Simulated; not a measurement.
A 53-atom cell of Mo vacancy + Ge on the Mo site in bcc Mo, charge 0, off equilibrium (a step of a relaxation). These are PBE, PAW (plane waves to 420 eV) values and carry that method's errors. 4×4×4 shifted k-points, no spin polarisation. The relaxation began from host sites. No random moves were made, so the site's symmetry is held.

```
53
Lattice="9.482 0.000 0.000 0.000 9.482 0.000 0.000 0.000 9.482" Properties=species:S:1:pos:R:3 pbc="T T T"
Ge     1.580     1.580     1.580
Mo     0.000     0.000     3.161
Mo     1.580     1.580     4.741
Mo     0.000     0.000     6.322
Mo     1.580     1.580     7.902
Mo     0.000     3.161     0.000
Mo     1.580     4.741     1.580
Mo     0.000     3.161     3.161
Mo     1.580     4.741     4.741
Mo     0.000     3.161     6.322
Mo     1.580     4.741     7.902
Mo     0.000     6.322     0.000
Mo     1.580     7.902     1.580
Mo     0.000     6.322     3.161
Mo     1.580     7.902     4.741
Mo     0.000     6.322     6.322
Mo     1.580     7.902     7.902
Mo     3.161     0.000     0.000
Mo     4.741     1.580     1.580
Mo     3.161     0.000     3.161
Mo     4.741     1.580     4.741
Mo     3.161     0.000     6.322
Mo     4.741     1.580     7.902
Mo     3.161     3.161     0.000
Mo     4.741     4.741     1.580
Mo     3.161     3.161     3.161
Mo     4.741     4.741     4.741
Mo     3.161     3.161     6.322
Mo     4.741     4.741     7.902
Mo     3.161     6.322     0.000
Mo     4.741     7.902     1.580
Mo     3.161     6.322     3.161
Mo     4.741     7.902     4.741
Mo     3.161     6.322     6.322
Mo     4.741     7.902     7.902
Mo     6.322     0.000     0.000
Mo     7.902     1.580     1.580
Mo     6.322     0.000     3.161
Mo     7.902     1.580     4.741
Mo     6.322     0.000     6.322
Mo     7.902     1.580     7.902
Mo     6.322     3.161     0.000
Mo     7.902     4.741     1.580
Mo     6.322     3.161     3.161
Mo     7.902     4.741     4.741
Mo     6.322     3.161     6.322
Mo     7.902     4.741     7.902
Mo     6.322     6.322     0.000
Mo     7.902     7.902     1.580
Mo     6.322     6.322     3.161
Mo     7.902     7.902     4.741
Mo     6.322     6.322     6.322
Mo     7.902     7.902     7.902
```

Task: Which atoms (counted from 1) feel the largest forces, and how much energy is released by the end of this relaxation?

Result: 
| atom | Fx | Fy | Fz | size (eV/Å) |
|---|---|---|---|---|
| Ge1 | -0.38 | -0.38 | -0.38 | 0.67 |
| Mo26 | 0.28 | 0.28 | 0.28 | 0.49 |
Relaxation lowers the energy by 0.16 eV.
